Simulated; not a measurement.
Take Ni in the fcc (Cu type) structure (space group Fm-3m, No. 225; a = 3.4782 Å; ferromagnetic) as the base.

The other end (x = 1) is Cu in the fcc (Cu type) structure (space group Fm-3m, No. 225): 11.44 Å³/atom, gap zero.

All numbers come from r2SCAN (plane waves to 500 eV, PAW, scalar-relativistic without spin-orbit coupling).

Before the change:

The largest site moment is 0.81 μB and the volume per atom is 10.52 Å³.

The change: a fraction x = 0.333 of the Ni sites is given to Cu, ordered in a cell of 3 atoms (starting symmetry I4/mmm) and fully relaxed.

Tabulated Pauling electronegativity and covalent radius: Ni 1.91, 1.24 Å; Cu 1.90, 1.32 Å.

Starting cell:

```
CELL_PARAMETERS angstrom
      0.00000    -1.75582    -1.75582
      0.00000    -1.75582     1.75582
     -5.26746     1.75582     0.00000
ATOMIC_POSITIONS crystal
  Cu 0.00000 0.00000 0.00000
  Ni 0.33333 0.33333 0.66667
  Ni 0.66667 0.66667 0.33333
```

Question: Estimate the effect on the mixing energy, largest site moment and volume per atom.

Answer: The mixing energy comes out as +0.05 eV/atom (to 0.01 eV only: unlike meshes or grids); the largest site moment drops by 0.123 μB, from 0.81 μB to 0.68 μB; the volume per atom grows by 0.29 Å³ (10.52 Å³ → 10.81 Å³).

The magnetic state is the one reached from the starting moments; the real material's order can differ, and small cells can't hold many antiferromagnetic ones. Each cell is one ordered arrangement of few atoms, which overstates ordering effects compared with a random alloy. Whether these cells are dynamically stable was not tested. Spin-polarised in the final run: CuNi2 and base; the other runs are not.

The program is a quantum-chemistry and plane-wave code.
